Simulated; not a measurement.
Consider this model of amorphous Zr21O42 on rock-salt TiN (001). The frame is taken from a snapshot of dynamics held at 1440 K (mean kinetic temperature of the stretch 1430 K), run with the CHGNet potential and a short-range wall. O and N atoms were pushed apart under 1.9 Å during the dynamics, to hinder bonds among them. The film was packed at a set density and make-up, and crystal atoms are held in the hot stages. The stretch lasted under a few ps.

```yaml
crystal:
  lattice:
    - [8.49380, 0.00000, 0.00000]
    - [0.00000, 8.49380, 0.00000]
    - [0.00000, 0.00000, 19.98567]
  atoms:
    - { symbol: N, position: [0.24300, 0.01566, 0.99986] }
    - { symbol: N, position: [0.97489, 0.21679, 0.01774] }
    - { symbol: N, position: [0.24490, 0.47712, 0.00125] }
    - { symbol: N, position: [0.00903, 0.72966, 0.01662] }
    - { symbol: N, position: [0.74739, 0.98477, 0.00976] }
    - { symbol: N, position: [0.50521, 0.23977, 0.02047] }
    - { symbol: N, position: [0.73607, 0.47892, 0.02395] }
    - { symbol: N, position: [0.47009, 0.75338, 0.01263] }
    - { symbol: N, position: [0.21893, 0.24200, 0.12968] }
    - { symbol: N, position: [0.96939, 0.97074, 0.11302] }
    - { symbol: N, position: [0.22803, 0.75433, 0.12011] }
    - { symbol: N, position: [0.97471, 0.49217, 0.12654] }
    - { symbol: N, position: [0.72674, 0.24806, 0.12464] }
    - { symbol: N, position: [0.49225, 0.99985, 0.11824] }
    - { symbol: N, position: [0.73792, 0.73332, 0.11640] }
    - { symbol: N, position: [0.49239, 0.50373, 0.11075] }
    - { symbol: N, position: [0.23498, 0.02033, 0.23035] }
    - { symbol: N, position: [0.98532, 0.23441, 0.24064] }
    - { symbol: N, position: [0.24827, 0.53271, 0.22214] }
    - { symbol: N, position: [0.00927, 0.76178, 0.22232] }
    - { symbol: N, position: [0.74631, 0.00231, 0.21691] }
    - { symbol: N, position: [0.49147, 0.24376, 0.22122] }
    - { symbol: N, position: [0.75318, 0.50286, 0.23526] }
    - { symbol: N, position: [0.50962, 0.78082, 0.21260] }
    - { symbol: N, position: [0.25197, 0.24447, 0.34099] }
    - { symbol: N, position: [0.99630, 0.99263, 0.33016] }
    - { symbol: N, position: [0.24074, 0.76812, 0.33600] }
    - { symbol: N, position: [0.01406, 0.51091, 0.33513] }
    - { symbol: N, position: [0.75529, 0.26130, 0.34182] }
    - { symbol: N, position: [0.50050, 0.99986, 0.33952] }
    - { symbol: N, position: [0.72999, 0.80508, 0.31911] }
    - { symbol: N, position: [0.51472, 0.50165, 0.31809] }
    - { symbol: Ti, position: [0.98778, 0.98139, 0.01156] }
    - { symbol: Ti, position: [0.24600, 0.24124, 0.01887] }
    - { symbol: Ti, position: [0.99348, 0.45945, 0.01370] }
    - { symbol: Ti, position: [0.22925, 0.72745, 0.01356] }
    - { symbol: Ti, position: [0.46741, 0.99601, 0.01633] }
    - { symbol: Ti, position: [0.74567, 0.24617, 0.99712] }
    - { symbol: Ti, position: [0.49847, 0.47863, 0.00429] }
    - { symbol: Ti, position: [0.74836, 0.75199, 0.02300] }
    - { symbol: Ti, position: [0.96263, 0.23960, 0.11571] }
    - { symbol: Ti, position: [0.23229, 0.98893, 0.12436] }
    - { symbol: Ti, position: [0.97815, 0.74370, 0.11548] }
    - { symbol: Ti, position: [0.22603, 0.49468, 0.12291] }
    - { symbol: Ti, position: [0.49522, 0.24923, 0.11983] }
    - { symbol: Ti, position: [0.72647, 0.01688, 0.12027] }
    - { symbol: Ti, position: [0.47050, 0.72857, 0.11704] }
    - { symbol: Ti, position: [0.73287, 0.49273, 0.12286] }
    - { symbol: Ti, position: [0.99484, 0.01002, 0.22390] }
    - { symbol: Ti, position: [0.25343, 0.26791, 0.22796] }
    - { symbol: Ti, position: [0.01230, 0.53937, 0.22552] }
    - { symbol: Ti, position: [0.25613, 0.75463, 0.23392] }
    - { symbol: Ti, position: [0.47003, 0.00304, 0.23816] }
    - { symbol: Ti, position: [0.74407, 0.23701, 0.23630] }
    - { symbol: Ti, position: [0.49753, 0.51128, 0.21669] }
    - { symbol: Ti, position: [0.74814, 0.76493, 0.21642] }
    - { symbol: Ti, position: [0.98615, 0.25974, 0.33075] }
    - { symbol: Ti, position: [0.23504, 0.99842, 0.33593] }
    - { symbol: Ti, position: [0.97780, 0.75821, 0.33639] }
    - { symbol: Ti, position: [0.23185, 0.46399, 0.32766] }
    - { symbol: Ti, position: [0.49744, 0.24645, 0.33657] }
    - { symbol: Ti, position: [0.74827, 0.02057, 0.32044] }
    - { symbol: Ti, position: [0.48706, 0.77493, 0.33022] }
    - { symbol: Ti, position: [0.76435, 0.50441, 0.33251] }
    - { symbol: Zr, position: [0.72663, 0.97461, 0.89459] }
    - { symbol: Zr, position: [0.19268, 0.52800, 0.88501] }
    - { symbol: Zr, position: [0.20550, 0.99303, 0.88157] }
    - { symbol: Zr, position: [0.49652, 0.26905, 0.88395] }
    - { symbol: Zr, position: [0.22954, 0.97601, 0.61273] }
    - { symbol: Zr, position: [0.78385, 0.54427, 0.86740] }
    - { symbol: Zr, position: [0.28649, 0.31881, 0.46267] }
    - { symbol: Zr, position: [0.00110, 0.56609, 0.47289] }
    - { symbol: Zr, position: [0.92700, 0.36459, 0.62301] }
    - { symbol: Zr, position: [0.29709, 0.57694, 0.58467] }
    - { symbol: Zr, position: [0.56907, 0.60507, 0.72098] }
    - { symbol: Zr, position: [0.00063, 0.99702, 0.46298] }
    - { symbol: Zr, position: [0.24917, 0.29677, 0.73499] }
    - { symbol: Zr, position: [0.84472, 0.85058, 0.61262] }
    - { symbol: Zr, position: [0.59218, 0.14902, 0.61083] }
    - { symbol: Zr, position: [0.12165, 0.71364, 0.73781] }
    - { symbol: Zr, position: [0.63212, 0.60929, 0.51575] }
    - { symbol: Zr, position: [0.50416, 0.93354, 0.77163] }
    - { symbol: Zr, position: [0.79951, 0.27415, 0.76182] }
    - { symbol: Zr, position: [0.43695, 0.95615, 0.47861] }
    - { symbol: Zr, position: [0.73792, 0.26846, 0.44699] }
    - { symbol: O, position: [0.80123, 0.16684, 0.67011] }
    - { symbol: O, position: [0.95303, 0.01296, 0.89455] }
    - { symbol: O, position: [0.34381, 0.16011, 0.55393] }
    - { symbol: O, position: [0.70073, 0.08226, 0.79945] }
    - { symbol: O, position: [0.53671, 0.73680, 0.42914] }
    - { symbol: O, position: [0.95651, 0.43978, 0.91133] }
    - { symbol: O, position: [0.27331, 0.23505, 0.92501] }
    - { symbol: O, position: [0.11874, 0.43460, 0.55242] }
    - { symbol: O, position: [0.55739, 0.59826, 0.61282] }
    - { symbol: O, position: [0.73877, 0.36799, 0.55549] }
    - { symbol: O, position: [0.27723, 0.51959, 0.78632] }
    - { symbol: O, position: [0.00227, 0.87135, 0.68069] }
    - { symbol: O, position: [0.27672, 0.85257, 0.78589] }
    - { symbol: O, position: [0.30096, 0.80941, 0.55020] }
    - { symbol: O, position: [0.45054, 0.50771, 0.90294] }
    - { symbol: O, position: [0.48142, 0.18398, 0.44163] }
    - { symbol: O, position: [0.70711, 0.83237, 0.69577] }
    - { symbol: O, position: [0.10253, 0.17671, 0.66663] }
    - { symbol: O, position: [0.03902, 0.29598, 0.79999] }
    - { symbol: O, position: [0.61762, 0.97550, 0.54707] }
    - { symbol: O, position: [0.79245, 0.50870, 0.43822] }
    - { symbol: O, position: [0.77522, 0.03968, 0.42941] }
    - { symbol: O, position: [0.21408, 0.51660, 0.41584] }
    - { symbol: O, position: [0.47371, 0.01738, 0.90752] }
    - { symbol: O, position: [0.22295, 0.99156, 0.44166] }
    - { symbol: O, position: [0.01534, 0.94973, 0.56459] }
    - { symbol: O, position: [0.44715, 0.02035, 0.67013] }
    - { symbol: O, position: [0.42769, 0.48867, 0.49638] }
    - { symbol: O, position: [0.76433, 0.73081, 0.92238] }
    - { symbol: O, position: [0.63965, 0.42496, 0.80065] }
    - { symbol: O, position: [0.33592, 0.73084, 0.68293] }
    - { symbol: O, position: [0.71420, 0.21224, 0.90116] }
    - { symbol: O, position: [0.44754, 0.34999, 0.68797] }
    - { symbol: O, position: [0.88308, 0.62544, 0.57205] }
    - { symbol: O, position: [0.22303, 0.77736, 0.90972] }
    - { symbol: O, position: [0.98029, 0.67458, 0.82315] }
    - { symbol: O, position: [0.13015, 0.50501, 0.67988] }
    - { symbol: O, position: [0.79562, 0.49137, 0.69648] }
    - { symbol: O, position: [0.40285, 0.13276, 0.80522] }
    - { symbol: O, position: [0.92479, 0.77872, 0.43677] }
    - { symbol: O, position: [0.01489, 0.26218, 0.43589] }
    - { symbol: O, position: [0.61765, 0.73757, 0.80368] }
```

Level of theory: PBE, scalar-relativistic without spin-orbit coupling (plane waves to 420 eV, PAW). Sampling: a 2×2×1 Γ-centred mesh; Fermi-Dirac width 0.1 eV; no spin polarisation.

Question: What static pressure (without the ions' kinetic part) does the frame have on this sampling and cutoff?

Answer: 2.46 GPa

Question: Give the DFT forces beside those of the CHGNet potential, and the mean absolute difference of the components.

Answer: 
| atom | Fx | Fy | Fz | Fx CHGNet | Fy CHGNet | Fz CHGNet |
|---|---|---|---|---|---|---|
| N1 | -1.43 | -2.93 | 1.37 | -1.46 | -2.33 | 1.20 |
| N2 | 0.90 | 1.70 | -0.48 | 0.83 | 1.08 | 0.10 |
| N3 | -1.43 | 1.62 | 1.02 | -1.16 | 1.24 | 0.96 |
| N4 | -2.96 | 0.17 | -0.46 | -2.22 | -0.10 | -0.21 |
| N5 | -1.46 | 0.81 | -0.55 | -0.95 | 0.66 | -0.39 |
| N6 | -0.71 | 0.13 | -2.24 | -0.52 | 0.46 | -1.65 |
| N7 | 0.78 | 0.30 | -2.32 | 0.59 | 0.34 | -1.47 |
| N8 | 1.24 | -0.25 | 0.86 | 1.11 | -0.26 | 0.69 |
| N9 | 0.82 | 0.41 | -1.92 | 0.38 | 0.49 | -1.28 |
| N10 | 1.35 | 3.05 | 0.71 | 1.13 | 2.49 | 0.53 |
| N11 | 0.87 | -1.06 | -0.42 | 0.63 | -0.72 | -0.27 |
| N12 | 1.32 | -0.33 | -1.22 | 1.14 | -0.63 | -1.05 |
| N13 | 1.11 | 0.36 | -0.57 | 0.95 | 0.30 | -0.14 |
| N14 | -1.25 | -0.10 | -0.03 | -1.30 | -0.03 | -0.11 |
| N15 | -0.57 | 1.24 | 1.00 | -0.66 | 0.83 | 0.86 |
| N16 | -1.16 | -1.65 | 0.72 | -1.18 | -1.42 | 0.57 |
| N17 | 0.50 | -1.26 | 0.02 | 0.53 | -0.95 | -0.19 |
| N18 | 0.59 | 1.76 | -3.62 | 0.65 | 1.71 | -3.48 |
| N19 | 0.45 | -3.59 | 1.34 | 0.83 | -2.81 | 0.64 |
| N20 | -1.17 | 0.59 | 1.20 | -0.90 | 0.48 | 0.98 |
| N21 | -0.47 | 0.35 | 1.44 | -0.31 | 0.47 | 1.28 |
| N22 | 0.03 | 0.91 | 1.71 | 0.05 | 0.82 | 1.62 |
| N23 | 0.08 | 0.29 | -1.73 | 0.16 | 0.25 | -1.30 |
| N24 | -1.89 | -2.17 | 2.67 | -1.28 | -1.80 | 2.00 |
| N25 | -0.27 | -0.40 | 0.15 | 0.05 | -0.24 | 0.01 |
| N26 | -0.44 | 1.58 | 0.64 | -0.02 | 0.81 | 0.52 |
| N27 | 0.01 | -0.72 | -0.89 | 0.24 | -0.53 | -0.86 |
| N28 | -3.14 | -0.01 | -1.19 | -2.73 | 0.12 | -1.15 |
| N29 | -1.53 | 0.96 | -1.10 | -1.57 | 1.00 | -0.72 |
| N30 | -0.98 | 1.18 | -0.35 | -0.93 | 0.85 | -0.58 |
| N31 | 1.49 | -4.69 | 0.53 | 0.90 | -3.77 | -0.01 |
| N32 | -1.00 | 0.02 | 1.28 | -0.86 | -0.07 | 0.59 |
| Ti33 | 0.61 | 0.73 | 0.41 | 0.23 | 0.20 | -0.43 |
| Ti34 | -1.10 | 0.77 | 1.08 | -0.38 | 0.39 | 0.58 |
| Ti35 | -0.66 | 1.36 | 1.08 | -0.39 | 0.99 | 0.25 |
| Ti36 | 1.63 | 0.69 | -0.59 | 1.53 | 0.33 | -0.40 |
| Ti37 | 0.94 | -1.12 | -0.68 | 0.84 | -0.72 | -0.40 |
| Ti38 | -0.53 | -0.38 | 1.81 | -0.02 | -0.23 | 1.68 |
| Ti39 | -0.68 | 2.04 | 1.31 | -0.54 | 1.14 | 0.36 |
| Ti40 | -0.75 | -1.62 | -2.92 | -0.61 | -0.88 | -2.11 |
| Ti41 | 1.83 | -0.06 | 1.63 | 1.15 | 0.01 | 0.92 |
| Ti42 | 0.06 | 1.57 | -0.58 | 0.20 | 0.73 | -0.29 |
| Ti43 | 1.61 | -1.00 | 0.88 | 1.06 | -0.89 | 0.61 |
| Ti44 | 0.41 | -0.17 | -1.41 | 0.23 | -0.10 | -1.07 |
| Ti45 | -1.03 | 0.60 | 0.60 | -0.98 | -0.03 | 0.28 |
| Ti46 | 0.52 | -1.46 | -0.97 | 0.13 | -1.23 | -1.14 |
| Ti47 | 1.11 | 2.30 | -1.55 | 0.50 | 1.93 | -1.16 |
| Ti48 | 0.90 | -0.89 | 0.38 | 0.54 | -0.40 | 0.44 |
| Ti49 | 0.77 | -1.99 | -0.46 | 0.25 | -1.41 | -0.25 |
| Ti50 | -0.69 | -1.19 | -0.74 | -0.56 | -1.04 | -0.33 |
| Ti51 | -2.01 | -2.59 | 0.45 | -1.84 | -1.88 | 0.54 |
| Ti52 | -0.43 | 2.15 | -1.07 | -0.45 | 1.81 | -0.67 |
| Ti53 | 1.21 | 1.29 | -2.86 | 1.01 | 0.95 | -1.88 |
| Ti54 | -1.12 | 2.29 | -1.70 | -0.74 | 2.09 | -1.75 |
| Ti55 | -0.43 | -0.37 | 2.76 | 0.38 | -0.32 | 1.49 |
| Ti56 | -0.45 | -0.50 | 1.72 | 0.02 | -0.70 | 1.16 |
| Ti57 | 1.71 | -0.22 | 2.52 | 1.67 | -0.14 | 2.47 |
| Ti58 | 0.04 | 0.34 | -0.90 | -0.08 | 0.34 | -0.34 |
| Ti59 | 0.64 | 0.61 | -1.21 | 0.29 | 0.32 | -0.83 |
| Ti60 | 2.74 | 4.32 | -1.15 | 2.15 | 2.85 | -0.75 |
| Ti61 | 0.86 | 0.64 | -1.22 | 0.01 | 0.60 | -0.69 |
| Ti62 | 0.13 | -1.17 | 2.68 | 0.21 | -0.56 | 2.05 |
| Ti63 | 1.51 | -2.61 | 1.25 | 1.14 | -2.09 | 1.28 |
| Ti64 | -1.94 | 0.60 | -1.32 | -1.23 | 0.74 | -0.76 |
| Zr65 | 1.03 | -3.08 | 0.46 | 0.28 | -2.79 | 0.07 |
| Zr66 | -0.25 | 0.55 | -0.98 | -0.07 | 0.15 | -1.05 |
| Zr67 | 0.37 | 1.05 | 0.28 | 0.20 | 1.05 | -0.10 |
| Zr68 | -2.68 | 0.06 | -1.07 | -2.29 | 0.53 | -1.03 |
| Zr69 | 0.29 | 2.21 | 3.63 | 0.01 | 1.83 | 3.45 |
| Zr70 | 1.25 | 3.93 | -0.03 | 0.81 | 2.68 | -0.77 |
| Zr71 | -1.33 | -1.32 | -0.12 | -1.19 | -1.77 | 0.02 |
| Zr72 | 1.11 | -0.39 | -0.78 | 1.29 | -0.04 | -0.58 |
| Zr73 | 0.97 | 1.96 | 1.11 | 1.12 | 1.52 | 1.48 |
| Zr74 | 1.82 | 0.74 | 3.46 | 1.38 | 0.74 | 3.37 |
| Zr75 | 0.54 | -1.56 | -2.41 | 0.38 | -0.76 | -2.20 |
| Zr76 | -2.69 | 0.85 | -1.16 | -2.08 | 0.69 | -0.76 |
| Zr77 | -1.43 | 0.78 | -0.47 | -1.53 | 0.55 | 0.01 |
| Zr78 | -3.94 | -2.23 | 2.29 | -3.94 | -2.25 | 2.11 |
| Zr79 | -1.62 | 1.79 | 1.58 | -1.41 | 1.55 | 1.50 |
| Zr80 | -0.22 | -1.81 | 0.95 | -0.04 | -1.64 | 0.66 |
| Zr81 | 0.51 | -0.29 | -0.31 | 0.19 | -0.49 | 0.15 |
| Zr82 | 0.32 | 0.03 | -3.31 | 0.40 | -0.44 | -3.08 |
| Zr83 | 3.44 | -0.55 | -0.10 | 3.15 | 0.15 | 0.07 |
| Zr84 | 2.01 | -1.72 | -1.91 | 1.68 | -1.21 | -1.51 |
| Zr85 | -0.25 | -1.33 | 0.71 | -0.39 | -1.00 | 0.98 |
| O86 | -1.28 | 0.44 | -1.42 | -1.17 | 0.41 | -1.17 |
| O87 | 2.83 | -0.54 | 0.51 | 2.67 | -0.21 | 0.60 |
| O88 | -0.12 | -1.62 | 0.25 | 0.08 | -1.08 | 0.31 |
| O89 | -0.76 | -1.63 | -0.74 | -0.32 | -1.08 | -0.85 |
| O90 | -0.43 | 1.59 | 2.48 | -0.35 | 1.15 | 1.39 |
| O91 | 1.63 | 0.20 | 1.51 | 1.63 | -0.17 | 1.54 |
| O92 | -0.91 | 0.68 | -3.38 | -1.10 | 0.67 | -2.18 |
| O93 | 0.28 | -0.82 | -1.52 | 0.12 | -0.62 | -0.92 |
| O94 | -0.92 | 0.52 | -1.32 | -0.87 | 0.49 | -1.41 |
| O95 | -0.57 | -2.12 | -0.58 | -0.62 | -1.62 | -0.60 |
| O96 | 0.31 | -0.61 | 1.59 | 0.28 | -0.35 | 1.55 |
| O97 | 2.85 | -0.65 | 0.91 | 2.57 | -0.33 | 0.66 |
| O98 | -0.51 | 2.09 | 1.97 | 0.01 | 2.14 | 2.12 |
| O99 | 0.61 | -0.70 | -1.15 | 0.54 | -0.77 | -1.10 |
| O100 | 0.45 | -1.16 | 0.83 | 0.22 | -0.36 | 0.59 |
| O101 | 1.39 | 1.32 | -0.13 | 1.15 | 0.76 | -0.21 |
| O102 | -1.78 | -0.49 | -0.89 | -1.75 | -0.39 | -1.16 |
| O103 | 1.47 | 0.80 | -0.77 | 1.21 | 0.86 | -0.85 |
| O104 | -1.30 | -0.39 | -1.33 | -1.21 | -0.27 | -1.01 |
| O105 | 1.19 | -0.47 | 0.62 | 1.18 | -0.65 | 0.87 |
| O106 | -1.72 | -0.24 | 0.32 | -1.33 | 0.16 | 0.17 |
| O107 | 0.18 | -0.23 | 0.63 | -0.15 | 0.12 | 0.18 |
| O108 | -0.48 | 0.38 | 3.71 | -0.27 | 0.85 | 2.63 |
| O109 | 1.12 | -1.26 | 0.30 | 0.66 | -1.13 | 0.63 |
| O110 | 0.69 | 0.63 | -0.62 | 0.66 | 0.44 | -0.78 |
| O111 | 1.14 | 2.13 | -3.05 | 1.45 | 1.84 | -2.40 |
| O112 | -0.32 | 0.56 | 0.21 | -0.15 | 0.66 | -0.09 |
| O113 | 0.12 | -0.28 | 2.20 | 0.61 | 0.18 | 1.78 |
| O114 | -0.92 | 0.72 | 0.02 | -0.81 | 0.74 | 0.85 |
| O115 | -0.79 | -0.61 | 0.55 | -1.11 | -0.57 | 0.22 |
| O116 | 0.39 | -0.68 | -1.46 | 0.37 | -0.72 | -1.66 |
| O117 | 1.72 | 2.28 | 2.07 | 1.82 | 1.97 | 1.71 |
| O118 | 0.77 | 0.46 | -0.67 | 0.91 | 0.31 | -0.66 |
| O119 | -0.21 | 1.23 | -1.21 | -0.30 | 0.75 | -0.89 |
| O120 | -0.11 | -2.58 | 0.65 | -0.10 | -2.20 | 0.75 |
| O121 | 0.33 | -1.45 | -0.48 | 0.24 | -1.20 | -0.32 |
| O122 | -0.61 | -0.54 | -1.78 | -0.56 | -0.87 | -1.86 |
| O123 | 0.25 | -1.49 | -0.08 | 0.18 | -1.49 | -0.08 |
| O124 | -2.80 | 2.63 | -0.79 | -2.32 | 2.30 | -0.84 |
| O125 | 1.61 | -0.54 | 0.64 | 0.92 | -0.66 | 0.24 |
| O126 | -0.30 | -0.46 | 1.76 | -0.19 | -0.23 | 1.31 |
| O127 | -0.73 | 0.01 | 1.01 | -0.56 | -0.48 | 1.63 |
(forces in eV/Å)
Mean absolute difference 0.301 eV/Å against an r.m.s. DFT component of 1.42 eV/Å.
